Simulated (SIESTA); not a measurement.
**Short convergence ladders for PbTe (rocksalt with Te moved slightly off its site, hence I4mm; 2 atoms in the cell)**

```
CELL_PARAMETERS angstrom
      0.00000     3.22031     3.22031
      3.22031     0.00000     3.22031
      3.22031     3.22031     0.00000
ATOMIC_POSITIONS crystal
  Te 0.50776 0.50776 0.49224
  Pb 0.00000 0.00000 0.00000
```

Base method: SIESTA with GGA PBE, numerical atomic orbitals DZP, PseudoDojo PBE standard norm-conserving potentials (rewritten from UPF to PSML).

Base settings: XC.functional = GGA; XC.authors = PBE; potentials = PseudoDojo PBE standard; PAO.BasisSize = DZP; PAO.EnergyShift = 0.005 Ry; MeshCutoff = 400 Ry; kgrid.MonkhorstPack = 3 3 3; OccupationFunction = FD; ElectronicTemperature = 0.05 eV; MaxSCFIterations = 150.

**The cutoff for other potential files**

Level: DFT, GGA PBE, numerical atomic orbitals DZP, PseudoDojo PBE stringent norm-conserving potentials (rewritten from UPF to PSML).

In this ladder: pseudopotentials = PseudoDojo PBE stringent.

The second cell is the first with its lattice scaled by 0.98.

The k-point mesh stays at the base's, so the ladder's end is converged at best in MeshCutoff alone.

Only quantities that move along the ladder and can be compared are tabulated.

```csv
MeshCutoff,free energy less the last step's (meV/atom),energy of the compressed cell less the first (meV/atom),pressure (GPa),largest difference of a force vector from the last step's (eV/Å)
180 Ry (205 Ry used),-26.24,9.56,-0.43,0.014
220 Ry (259 Ry used),-12.02,17.04,-0.35,0.030
280 Ry (320 Ry used),-6.33,17.18,-0.57,0.044
400 Ry (461 Ry used),-1.78,16.21,-0.47,0.002
480 Ry (500 Ry used),-1.32,16.40,-0.29,0.007
600 Ry (720 Ry used),-0.28,15.78,-0.46,0.019
800 Ry (819 Ry used),0.00,15.80,-0.54,0.000
```

Coarsest MeshCutoff that holds the forces within 0.01 eV/Å: not settled: the last two steps still differ by 0.019 eV/Å, over half the tolerance, so the ladder does not show it.

Coarsest MeshCutoff that holds the pressure within 0.1 GPa: not settled: the last two steps still differ by 0.08 GPa, over half the tolerance, so the ladder does not show it.

Coarsest MeshCutoff that holds the free energy within 1 meV/atom of the last step, with all finer ones: 600 Ry (720 Ry used); the step before is off by 1.3 meV/atom.

The energy difference between the two cells stays within 1 meV/atom of the last step's from 400 Ry on, the total only from 600 Ry on: much of the error is common to both cells and cancels.

Two neighbours can agree and both be off: 220 Ry and 280 Ry differ by 0.15 meV/atom in the energy of the compressed cell less the first, yet both lie over 1 meV/atom from the last step.

**The setting basis size**

Level: DFT, GGA PBE, numerical atomic orbitals from SZ to TZDP, PseudoDojo PBE standard norm-conserving potentials (rewritten from UPF to PSML).

Moved along: PAO.BasisSize.

The second cell is the first with its lattice scaled by 0.98.

The mesh stays at the base's, so the ladder's end is converged at best in this setting alone.

The sets are ordered by size and need not be nested.

The 3 × 3 × 3 k-point mesh misses the L point, where the band edges of rocksalt PbTe lie. The gap on the mesh is therefore far larger than the true gap at this level, and only its change with the basis is of use.

Only quantities that move along the ladder and can be compared are tabulated.

```tsv
basis (functions)	energy of the compressed cell less the first (meV/atom)	pressure (GPa)	largest difference of a force vector from the last step's (eV/Å)	gap on the mesh (eV)
SZ (18)	109.70	6.52	0.049	2.177
DZ (26)	67.67	3.47	0.003	2.031
SZP (28)	74.51	4.05	0.054	2.088
DZP (36)	61.08	3.21	0.011	1.969
TZP (44)	59.48	3.04	0.004	1.917
TZDP (54)	55.10	2.76	0.000	1.931
```

Coarsest basis (functions) that holds the forces within 0.01 eV/Å of the last step, with all finer ones: TZP (44); the step before is off by 0.011 eV/Å.

Coarsest basis (functions) that holds the gap on the mesh within 0.05 eV of the last step, with all finer ones: DZP (36); the step before is off by 0.16 eV.

Coarsest basis (functions) that holds the pressure within 1 GPa of the last step, with all finer ones: DZP (36); the step before is off by 1.3 GPa.

On the base run: the starting cell has typed, rounded lattice constants, without a prior relaxation at this level. Its lattice was rescaled by up to half a per cent. One atom was moved a little off its site on purpose. Spin-orbit coupling is off. Values carry the incompleteness of an atom-centred basis. In the base run, with a pressure of about 3 GPa the cell is away from its equilibrium volume at this level.

Left out of this page: 1 run of the series outside the window shown, repeating another row's setting, or not comparable.
